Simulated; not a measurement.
Run on Mg2Sn (I4mm, 3 atoms in the cell): relaxation of the atoms.

Method of the run: PBE (plane waves, PAW).

The change in words: one atom moved by 0.15 angstrom; relax: default → atoms; relax.f_tol: default → 0.05 eV/Å. Reference geometry:
```xyz
3
Lattice="0.0000 3.3699 3.3699 3.3699 0.0000 3.3699 3.3699 3.3699 0.0000" Properties=species:S:1:pos:R:3 pbc="T T T"
Mg     1.6849     1.6849     1.6849
Mg     5.0548     5.0548     5.0548
Sn     0.0000     0.0000     0.0000
```

Reference input (self-consistent single point, DFT, PBE, plane waves, default PAW files): basis.ecutwfc = 420 eV; kpoints.mp_grid.grid = 6 6 6; hamiltonian.xc = pbe; hamiltonian.pseudopotentials = {kind: paw} (the program's default PAW files); scf.occupations.method = fermi_dirac; scf.occupations.width = 0.01 eV. This run's input differs from it in these lines:

Input:
```diff
@@ -9,3 +9,3 @@
     - { symbol: Mg, position: [0.75000000, 0.75000000, 0.75000000] }
-    - { symbol: Sn, position: [0.00000000, 0.00000000, 0.00000000] }
+    - { symbol: Sn, position: [0.02225600, 0.02225600, -0.02225600] }
 basis:
@@ -23,2 +23,4 @@
     width: 0.01 eV
+relax:
+  f_tol: 0.05
 output:
```

Log, with long lists cut:

```
   [... SCF lines of the steps left out ...]
relax step   1: F+E_penalty+E_count = -9872.29984470 eV  Δ(F+E_penalty+E_count) = +0.000e0 eV  max|allowed force component| = 7.181e-1 eV/Å  Δτ_max = 0.0000 Å  (6 SCF iters, dr2 threshold 6.25e-5 eV, accepted)
relax step   2: F+E_penalty+E_count = -9872.35342290 eV  Δ(F+E_penalty+E_count) = -5.358e-2 eV  max|allowed force component| = 6.608e-2 eV/Å  Δτ_max = 0.1091 Å  (5 SCF iters, dr2 threshold 3.22e-5 eV, accepted)
relax step   3: F+E_penalty+E_count = -9872.35387479 eV  Δ(F+E_penalty+E_count) = -4.519e-4 eV  max|allowed force component| = 4.645e-4 eV/Å  Δτ_max = 0.0091 Å  (4 SCF iters, accepted)
the relaxation is at rest under the 8 symmetry operations that the run kept from its start: a minimum is not shown …
Stability not checked: this state was not tested for a lower state beside it, because too few of the mixer's solves of this state at the end of the SCF gave a …
Free energy (F): -9872.353875 eV
Internal energy: -9872.353871 eV  (E = F + TS)
E sigma→0 (E₀):  -9872.353873 eV
Entropy (-TS):   -0.000004 eV (-0.001 meV/atom)
Fermi energy:    7.065210 eV
--- Forces (eV/Å), atoms counted from 1 ---
  atom   1  Mg     0.00000000     0.00000000    -0.00017694
   [... lines left out ...]
  F+E_penalty+E_count = -9872.35387479 eV   max|allowed force component| = 4.645e-4 eV/Å
  atoms:
    - { symbol: Mg, position: [0.25742404281434134, 0.25742404281434134, 0.24257595718565877] }
    - { symbol: Mg, position: [0.7574240428143415, 0.7574240428143415, 0.7425759571856587] }
    - { symbol: Sn, position: [0.007407914371317325, 0.007407914371317325, -0.007407914371317325] }
```

The run converged.  The full log also holds: “iter 4 did not close the SCF: its close was put off for the readings that it lacked (scf_convergence_deferred on its scf_iter line)”. The full log also holds: “iter 5 did not close the SCF: its close was put off for the readings that it lacked (scf_convergence_deferred on its scf_iter line)”.

Summary of the result:
| Quantity | Result |
|---|---|
| Free energy E − TS (on the zero of these files) | -9872.3539 eV |
| Fermi level (on the code's own zero) | 7.07 eV |
| Pressure | 1.47 GPa |
| Relaxation steps | 3 |

The starting cell has typed, rounded lattice constants, without a prior relaxation at this level. Its lattice was rescaled by up to half a per cent. For this run, on top of that: one atom moved by 0.15 angstrom. The relaxation keeps the symmetry of its start, so its end need not be a minimum. The program's pressure includes its estimate of the finite-basis (Pulay) stress.
